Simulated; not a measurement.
A calculation on SrSnO3 (I4/mcm, No. 140, 10 atoms in the cell; start mp-12867; a measured phase of this formula has another space group) returned lattice constant a 5.692 Å, lattice parameter c 8.293 Å, cohesive energy 5.25 eV/atom.

**Question.** Which level of theory produced these numbers?
A. PBE-D3(BJ)
B. PBEsol
C. r²SCAN+rVV10
D. PBE

**Answer.** A, PBE-D3(BJ)

The others give: r²SCAN+rVV10 5.655 Å, 8.206 Å, 5.36 eV/atom; PBEsol 5.660 Å, 8.241 Å, 5.42 eV/atom; PBE 5.735 Å, 8.336 Å, 5.02 eV/atom.

Unless a cell is named, each level is at its own relaxed cell (PBE 13.71, PBE-D3(BJ) 13.44, PBEsol 13.20, r²SCAN+rVV10 13.12 Å³/atom).

Caveats: the relaxation could not lower the start's symmetry, so the cell can be a saddle point above a distorted one (r²SCAN+rVV10, PBEsol, PBE, PBE-D3(BJ)). The program's density-functional and Hartree–Fock values are scalar-relativistic unless marked +SOC, with PAW data made under PBE.

A start named mp-… is a Materials Project structure, which need not be a measured phase.
